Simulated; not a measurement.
Start of a relaxation of (Ru,Fe)S2 alloy cell FeRu3S8 (pyrite start), prepared with a machine-learned potential:

```yaml
crystal:
  lattice:
    - [5.59600, 0.00163, 5.59793]
    - [-0.00006, 5.59902, 5.59962]
    - [-5.59791, -0.00016, 5.59984]
  atoms:
    - { symbol: Ru, position: [0.00000, 0.50000, 0.00000] }
    - { symbol: Fe, position: [0.50000, 0.50000, 0.50000] }
    - { symbol: Ru, position: [0.00000, 0.50000, 0.50000] }
    - { symbol: Ru, position: [0.50000, 0.50000, 0.00000] }
    - { symbol: Ru, position: [0.50000, 0.00000, 0.00000] }
    - { symbol: Ru, position: [0.00000, 0.00000, 0.50000] }
    - { symbol: Fe, position: [0.00000, 0.00000, 0.00000] }
    - { symbol: Ru, position: [0.50000, 0.00000, 0.50000] }
    - { symbol: S, position: [0.58119, 0.11500, 0.19213] }
    - { symbol: S, position: [0.07760, 0.10934, 0.70559] }
    - { symbol: S, position: [0.92240, 0.89066, 0.29441] }
    - { symbol: S, position: [0.41881, 0.88500, 0.80787] }
    - { symbol: S, position: [0.80570, 0.88764, 0.69244] }
    - { symbol: S, position: [0.30245, 0.87847, 0.19721] }
    - { symbol: S, position: [0.69755, 0.12153, 0.80279] }
    - { symbol: S, position: [0.19430, 0.11236, 0.30756] }
    - { symbol: S, position: [0.31611, 0.39126, 0.42503] }
    - { symbol: S, position: [0.81666, 0.36825, 0.92499] }
    - { symbol: S, position: [0.18334, 0.63175, 0.07501] }
    - { symbol: S, position: [0.68389, 0.60874, 0.57497] }
    - { symbol: S, position: [0.31437, 0.60836, 0.68588] }
    - { symbol: S, position: [0.80479, 0.61177, 0.19490] }
    - { symbol: S, position: [0.19521, 0.38823, 0.80510] }
    - { symbol: S, position: [0.68563, 0.39164, 0.31412] }
```

Method: r2SCAN (plane waves to 500 eV, PAW). Scalar-relativistic, without spin–orbit coupling; the runs are not spin-polarised. Its k-point mesh 4×4×4, Fermi–Dirac width 0.01 eV.

Held fixed: nothing of the cell; free forces relaxed under 0.03 eV/Å.

What does it relax into, and how much energy is released?

The energy falls by 0.242 eV, and the end has space group P-1.

```yaml
crystal:
  lattice:
    - [5.58605, 0.00261, 5.58653]
    - [0.00742, 5.58179, 5.58173]
    - [-5.57656, -0.00274, 5.57705]
  atoms:
    - { symbol: Ru, position: [0.00000, 0.50000, 0.00000] }
    - { symbol: Fe, position: [0.50000, 0.50000, 0.50000] }
    - { symbol: Ru, position: [0.00000, 0.50000, 0.50000] }
    - { symbol: Ru, position: [0.50000, 0.50000, 0.00000] }
    - { symbol: Ru, position: [0.50000, 0.00000, 0.00000] }
    - { symbol: Ru, position: [0.00000, 0.00000, 0.50000] }
    - { symbol: Fe, position: [0.00000, 0.00000, 0.00000] }
    - { symbol: Ru, position: [0.50000, 0.00000, 0.50000] }
    - { symbol: S, position: [0.58280, 0.11179, 0.19358] }
    - { symbol: S, position: [0.08027, 0.10966, 0.70063] }
    - { symbol: S, position: [0.91973, 0.89034, 0.29937] }
    - { symbol: S, position: [0.41720, 0.88821, 0.80642] }
    - { symbol: S, position: [0.80582, 0.88941, 0.69438] }
    - { symbol: S, position: [0.30416, 0.88210, 0.19563] }
    - { symbol: S, position: [0.69584, 0.11790, 0.80437] }
    - { symbol: S, position: [0.19418, 0.11059, 0.30562] }
    - { symbol: S, position: [0.30959, 0.39139, 0.41957] }
    - { symbol: S, position: [0.80991, 0.37928, 0.91954] }
    - { symbol: S, position: [0.19009, 0.62072, 0.08046] }
    - { symbol: S, position: [0.69041, 0.60861, 0.58043] }
    - { symbol: S, position: [0.31052, 0.61034, 0.68944] }
    - { symbol: S, position: [0.80506, 0.61091, 0.19514] }
    - { symbol: S, position: [0.19494, 0.38909, 0.80486] }
    - { symbol: S, position: [0.68948, 0.38966, 0.31056] }
```
